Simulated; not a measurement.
Base system: BeTe in the zinc blende structure (space group F-43m, No. 216; a = 5.664 Å). Axes: x, y, z lie along the cube axes.

Method: DFT with PBE, PAW potentials and a 420 eV plane-wave cutoff, without spin-orbit coupling.

Modification: a pure shear with ε_xy = ε_yx = 0.0143, atoms relaxed at fixed cell.

### Question
Predict the stress tensor and what it implies for the stiffness.

### Answer
Stress of the strained cell less that of the base (GPa, compression positive):
```
   0.05   -1.42    0.00
  -1.42    0.05    0.00
   0.00    0.00   -0.01
```

Then −Δσ/γ with γ = 2ε = 0.0286 gives secant stiffness values (nonlinear terms included at this strain): C66 ≈ 49 GPa.

Whether these cells are dynamically stable was not tested.
